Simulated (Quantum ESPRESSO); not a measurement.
A self-consistent single point of CaPdF₆ (R-3, 8 atoms in the cell) with Quantum ESPRESSO

Method of the run: PBEsol, PseudoDojo standard norm-conserving (PBESOL) pseudopotentials (plane waves; Quantum ESPRESSO).

This input was run:

```fortran
&CONTROL
 calculation = 'scf'
 prefix = 'scf'
 outdir = './tmp'
 pseudo_dir = './'
 tprnfor = .true.
 tstress = .true.
/
&SYSTEM
 ibrav = 5
 celldm(1) = 10.81274056
 celldm(4) = 0.5963609804
 nat = 8
 ntyp = 3
 ecutwfc = 85
 occupations = 'smearing'
 smearing = 'fd'
 degauss = 0.0036749
/
&ELECTRONS
 conv_thr = 1.0e-11
 mixing_beta = 0.3
/
ATOMIC_SPECIES
Ca    40.0780  Ca.upf
Pd   106.4200  Pd.upf
F     18.9984  F.upf
ATOMIC_POSITIONS {crystal}
Ca    0.50000000    0.50000000    0.50000000
Pd    0.00000000    0.00000000    0.00000000
F     0.38449000    0.06380700    0.78174000
F     0.61551000    0.93619300    0.21826000
F     0.78174000    0.38449000    0.06380700
F     0.21826000    0.61551000    0.93619300
F     0.06380700    0.78174000    0.38449000
F     0.93619300    0.21826000    0.61551000
K_POINTS {automatic}
4 4 4  0 0 0
```

The program printed (abridged):

```
     G-vector sticks info
     --------------------
     sticks:   dense  smooth     PW     G-vecs:    dense   smooth      PW
     Sum        2541    2541    713                80107    80107   12023

     bravais-lattice index     =            5
     lattice parameter (alat)  =      10.8127  a.u.
     unit-cell volume          =     755.6006 (a.u.)^3
     number of atoms/cell      =            8
     number of atomic types    =            3
     number of electrons       =        70.00
     number of Kohn-Sham states=           42
     kinetic-energy cutoff     =      85.0000  Ry
     charge density cutoff     =     340.0000  Ry
     scf convergence threshold =      1.0E-11
     mixing beta               =       0.3000
     number of iterations used =            8  plain     mixing
     Exchange-correlation= PBESOL
                           (   1   4  10   8   0   0   0)

     crystal axes: (cart. coord. in units of alat)
               a(1) = (   0.449243  -0.259371   0.854931 )
               a(2) = (   0.000000   0.518741   0.854931 )
               a(3) = (  -0.449243  -0.259371   0.854931 )

     reciprocal axes: (cart. coord. in units 2 pi/alat)
               b(1) = (  1.112983 -0.642581  0.389895 )
               b(2) = (  0.000000  1.285162  0.389895 )
               b(3) = ( -1.112983 -0.642581  0.389895 )

     ./Ca.upf
     Pseudo is Norm-conserving + core correction, Zval = 10.0
     Using radial grid of 1746 points,  6 beta functions with:

     ./Pd.upf
     Pseudo is Norm-conserving + core correction, Zval = 18.0
     Using radial grid of 1238 points,  6 beta functions with:

     ./F.upf
     Pseudo is Norm-conserving + core correction, Zval =  7.0
     Using radial grid of  832 points,  5 beta functions with:

     atomic species   valence    mass     pseudopotential
     Ca               10.00    40.07800     Ca( 1.00)
     Pd               18.00   106.42000     Pd( 1.00)
     F                 7.00    18.99840     F ( 1.00)

      6 Sym. Ops., with inversion, found

   Cartesian axes

     site n.     atom                  positions (alat units)
         1        Ca     tau(   1) = (   0.0000000  -0.0000000   1.2823968  )
         2        Pd     tau(   2) = (   0.0000000   0.0000000   0.0000000  )
         3        F      tau(   3) = (  -0.1784619  -0.2693866   1.0515970  )
         4        F      tau(   4) = (   0.1784619   0.2693866   1.5131966  )
         5        F      tau(   5) = (   0.3225266  -0.0198592   1.0515970  )
         6        F      tau(   6) = (  -0.3225266   0.0198592   1.5131966  )
         7        F      tau(   7) = (  -0.1440647   0.2892458   1.0515970  )
         8        F      tau(   8) = (   0.1440647  -0.2892458   1.5131966  )

     number of k points=    14  Fermi-Dirac smearing, width (Ry)=  0.0037
                       cart. coord. in units 2pi/alat
        k(    1) = (   0.0000000   0.0000000   0.0000000), wk =   0.0312500
        k(    2) = (  -0.2782457  -0.1606452   0.0974737), wk =   0.1875000
        k(    3) = (   0.5564914   0.3212904  -0.1949475), wk =   0.0937500
   [... 11 lines left out ...]

     Dense  grid:    80107 G-vectors     FFT dimensions: (  64,  64,  64)

     Initial potential from superposition of free atoms

     starting charge      69.9951, renormalised to      70.0000

     Self-consistent Calculation

     iteration #  1     ecut=    85.00 Ry     beta= 0.30
     Davidson diagonalization with overlap
     ethr =  1.00E-02,  avg # of iterations =  7.9

     total energy              =    -641.24270573 Ry
     estimated scf accuracy    <       3.93865670 Ry

     iteration #  2     ecut=    85.00 Ry     beta= 0.30
     Davidson diagonalization with overlap
     ethr =  5.63E-03,  avg # of iterations =  2.0

     total energy              =    -642.02689658 Ry
     estimated scf accuracy    <       0.18891017 Ry

     iteration #  3     ecut=    85.00 Ry     beta= 0.30
     Davidson diagonalization with overlap
     ethr =  2.70E-04,  avg # of iterations =  2.5

     total energy              =    -642.03654815 Ry
     estimated scf accuracy    <       0.04872955 Ry

   [... 10 blocks of this kind left out ...]

     iteration # 14     ecut=    85.00 Ry     beta= 0.30
     Davidson diagonalization with overlap
     ethr =  2.51E-13,  avg # of iterations =  2.0

     total energy              =    -642.04279980 Ry
     estimated scf accuracy    <          3.5E-11 Ry

     iteration # 15     ecut=    85.00 Ry     beta= 0.30
     Davidson diagonalization with overlap
     ethr =  1.00E-13,  avg # of iterations =  2.0

     End of self-consistent calculation

          k = 0.0000 0.0000 0.0000 ( 10023 PWs)   bands (ev):

   -82.4266 -48.1530 -48.1022 -48.1022 -34.1480 -18.5908 -18.2062 -18.1690
   -18.1690 -18.0930 -18.0930 -15.0423 -15.0423 -15.0027  -3.0187  -3.0187
    -1.9652  -1.7146  -1.6899  -1.6899  -0.5652  -0.5652  -0.4658   0.6698
     1.0048   1.1008   1.1008   1.2893   1.3780   1.3780   1.4084   1.4084
     2.4636   2.5248   2.5248   5.0566   5.0566   9.6663  11.2629  11.2629
    11.2742  12.9232

          k =-0.2782-0.1606 0.0975 (  9990 PWs)   bands (ev):

   -82.4266 -48.1530 -48.1023 -48.1022 -34.1478 -18.6118 -18.2894 -18.2738
   -18.0811 -18.0445 -17.9967 -15.0567 -15.0496 -15.0188  -2.9608  -2.9411
    -1.8293  -1.7471  -1.6154  -1.5665  -0.7338  -0.5742  -0.4898   0.6229
     0.7858   0.8734   1.0050   1.1317   1.3032   1.3323   1.4227   1.4998
     2.5308   2.6194   2.7319   5.0967   5.1517  10.4823  11.1773  11.2072
    11.2439  12.7565

   [... 12 blocks of this kind left out ...]

     the Fermi energy is     3.9521 ev

!    total energy              =    -642.04279980 Ry
     estimated scf accuracy    <          6.0E-12 Ry
     smearing contrib. (-TS)   =      -0.00000000 Ry
     internal energy E=F+TS    =    -642.04279980 Ry

     The total energy is F=E-TS. E is the sum of the following terms:
     one-electron contribution =    -373.98274134 Ry
     hartree contribution      =     217.69982184 Ry
     xc contribution           =    -120.19014892 Ry
     ewald contribution        =    -365.56973138 Ry

     convergence has been achieved in  15 iterations

     Forces acting on atoms (cartesian axes, Ry/au):

     atom    1 type  1   force =     0.00000000    0.00000000   -0.00000000
     atom    2 type  2   force =     0.00000000   -0.00000000   -0.00000000
     atom    3 type  3   force =    -0.00217183    0.00238946   -0.00025346
     atom    4 type  3   force =     0.00217183   -0.00238946    0.00025346
     atom    5 type  3   force =    -0.00098342   -0.00307559   -0.00025346
     atom    6 type  3   force =     0.00098342    0.00307559    0.00025346
     atom    7 type  3   force =     0.00315525    0.00068613   -0.00025346
     atom    8 type  3   force =    -0.00315525   -0.00068613    0.00025346

     Total force =     0.007934     Total SCF correction =     0.000002

          total   stress  (Ry/bohr**3)                   (kbar)     P=       -4.30
  -0.00002534   0.00000000   0.00000000           -3.73        0.00        0.00
  -0.00000000  -0.00002534  -0.00000000           -0.00       -3.73       -0.00
  -0.00000000  -0.00000000  -0.00003695           -0.00       -0.00       -5.43

   JOB DONE.
```

The run converged in 15 iterations.

The starting cell comes from a database of computed structures (which also holds hypothetical and non-ambient phases and stackings), without a prior relaxation at this level.

Cost on one core of a shared machine: roughly 2 min.
